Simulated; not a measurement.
## How far PBE and PBEsol part for Li2O

The parent structure is Li2O in the anti-fluorite structure (space group Fm-3m, No. 225; a = 4.626 Å).

(Cell as relaxed with PBE.)

Levels (PAW): PBE (420 eV, scalar-relativistic without spin-orbit coupling); PBEsol (420 eV, spin-orbit coupling left out).

Each level relaxes its own structure.

```csv
quantity,PBE,PBEsol
volume per atom,8.25 Å³,8.01 Å³
lattice parameter a,4.626 Å,4.580 Å
band gap,4.98 eV,4.88 eV
gap character,"indirect, Γ → X","indirect, Γ → X"
electron mass,"0.85 mₑ along k, 0.44 mₑ across","0.82 mₑ along k, 0.43 mₑ across"
"hole mass (degenerate bands, along [100])","0.92, 1.8, 1.8 mₑ","0.91, 1.7, 1.7 mₑ"
```

PBE's volume per atom lies 0.24 Å³ above PBEsol's (3.1 %); PBE's lattice parameter a lies 0.046 Å above PBEsol's (1.0 %); PBE's band gap lies 0.10 eV above PBEsol's; the two agree on the gap character. Neither level is exact; PBEsol is the comparison here, not a measurement.

Masses are band curvatures over ±0.01 Å⁻¹ around the edge. Along k means along the line from Γ to the band edge. Stability against distortions was not tested.
